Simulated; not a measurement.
The reference is Ca in the fcc (Cu type) structure (space group Fm-3m, No. 225; a = 5.5265 Å; relaxed with 0.1 eV smearing). Axes: x, y, z lie along the cube axes.

Calculations: plane-wave PAW DFT at the PBE level (unnamed code 420 eV), no spin-orbit coupling.

Before the change:

| Quantity | Result |
|---|---|
| Shortest interatomic distance | 3.908 Å |

It is then changed as follows: a pure shear with ε_xy = ε_yx = 0.0143; the atoms relax in the strained cell.

### Question
What happens to the energy relative to the base, stress and shortest interatomic distance?

### Answer
The energy goes up by 1.7 meV/atom; the stress (xx, yy, zz, yz, xz, xy; compression positive) comes out as (0.0, 0.0, 0.0, 0.0, 0.0, -0.5) GPa; the shortest interatomic distance drops by 0.056 Å, from 3.908 Å to 3.852 Å.

Whether these cells are dynamically stable was not tested.
